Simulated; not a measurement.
```xyz
24
Lattice="3.0078 0.0000 0.0000 0.0000 3.0078 0.0000 0.0000 0.0000 26.8388" Properties=species:S:1:pos:R:3 pbc="T T T"
Mg     0.0000     0.0000    -0.0226
O      1.5039     1.5039    -0.0063
Mg     1.5039     1.5039     2.1158
O      0.0000     0.0000     2.1130
Mg     0.0000     0.0000     4.2412
O      1.5039     1.5039     4.2416
Mg     1.5039     1.5039     6.3687
O      0.0000     0.0000     6.3683
Mg     0.0000     0.0000     8.4941
O      1.5039     1.5039     8.4969
Mg     1.5039     1.5039    10.6325
O      0.0000     0.0000    10.6162
Sc     0.0000     0.0000    12.8947
N      1.5039     1.5039    12.8972
Sc     1.5039     1.5039    15.2218
N      0.0000     0.0000    15.2206
Sc     0.0000     0.0000    17.5575
N      1.5039     1.5039    17.5567
Sc     1.5039     1.5039    19.8911
N      0.0000     0.0000    19.8920
Sc     0.0000     0.0000    22.2269
N      1.5039     1.5039    22.2281
Sc     1.5039     1.5039    24.5540
N      0.0000     0.0000    24.5515
```

These are PBE (plane waves to 420 eV, PAW) values and carry that method's errors. Scalar-relativistic, without spin–orbit coupling; PBE gaps are too small against experiment. Its k-point mesh 10×10×1, Fermi–Dirac width 0.01 eV.

Problem. This cell holds two materials in layers. Name them, and give its gap.

Solution. A (001) superlattice of 6 layers of MgO and 6 of ScN (both in the rock salt type), in-plane lattice that of MgO; the cell holds Mg6O6Sc6N6.
```
Quantity                                                                                                               Value
------------------------------------------------------------------  --------------------------------------------------------
PBE gap of the superlattice over the mesh and listed points off it  under 0.05 eV, a closing that PBE's small gaps can cause
```
